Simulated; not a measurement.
# S on the (111) surface of silicon (2x1 π-bonded chains, buckling started the other way; a constructed slab, bottom: 2 H on 2 bottom sites), one in a cell of 52 Å², started at the site 'top Si'

Level of theory: PBE (plane waves to 420 eV, PAW).

Slab: 37 atoms, 12.2 Å thick at the start with caps and adatoms under the adsorbate (thin: gaps and levels are the slab's own); k 3x3x1, smearing 0.01 eV, dipole-corrected; 20 atoms held, the rest relaxed; start symmetry kept, larger cells not searched; spin-polarised, no spin-orbit, no U, no dispersion correction. The starting moment vanished. At the end it is bonded to 3 Si. In PBE it is, or lies within 0.03 eV of, the lowest of the starts that converged.

```json
{
 "energy of the end state, in which the adsorbate rearranged the host, against ⅛ S8(g)": "-1.28 eV",
 "change of the step from the bottom to the top vacuum level, against the clean slab": "0.24 eV",
 "energy released by relaxation": "1.00 eV",
 "height of the binding atom over the mean of the host atoms within 0.3 Å of the top one": "0.698 Å",
 "magnetic moment of the cell": "0.00 μB",
 "largest move of a host atom": "0.92 Å",
 "caution": "the host itself rearranges in this cell, so the energy holds part of a reconstruction",
 "note": "in the relaxation the adsorbate left its starting site by 0.9 Å",
 "cost": "very roughly 50 core-minutes"
}
```

A negative adsorption energy means that the adsorbate is more stable on the surface than in its reference.
